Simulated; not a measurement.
**PBE against r2SCAN: W, biaxial strain −0.43 %, plane normal [001], relaxed out of plane**

Start from W in the bcc (W type) structure (space group Im-3m, No. 229; a = 3.184 Å; relaxed with 0.1 eV smearing). Axes: x, y, z lie along the cube axes.

(Cell as relaxed with PBE.)

Levels (PAW, earlier PAW set): PBE (420 eV, no SOC); r2SCAN (500 eV, scalar-relativistic without spin-orbit coupling).

Each level relaxes its own structure.

| base | PBE | r2SCAN |
|---|---|---|
| volume per atom | 16.14 Å³ | 15.92 Å³ |
| lattice parameter a | 3.184 Å | 3.169 Å |
| band gap | zero | zero |

Modification: compressive biaxial strain of 0.43 % in the plane normal to [001], as in epitaxy on a mismatched substrate; the out-of-plane cell vector and the atoms relax.

| quantity | PBE | r2SCAN |
|---|---|---|
| shortest interatomic distance | 2.753 Å | 2.740 Å |
| out-of-plane strain | +0.34 % | +0.33 % |
| pressure (mean of the normal stresses, compression positive) | 1.6 GPa | 1.7 GPa |

PBE's shortest interatomic distance lies 0.013 Å above r2SCAN's (0.5 %). Neither level is exact; r2SCAN is the comparison here, not a measurement.

Stability against distortions was not tested. All final runs are without spin polarisation.
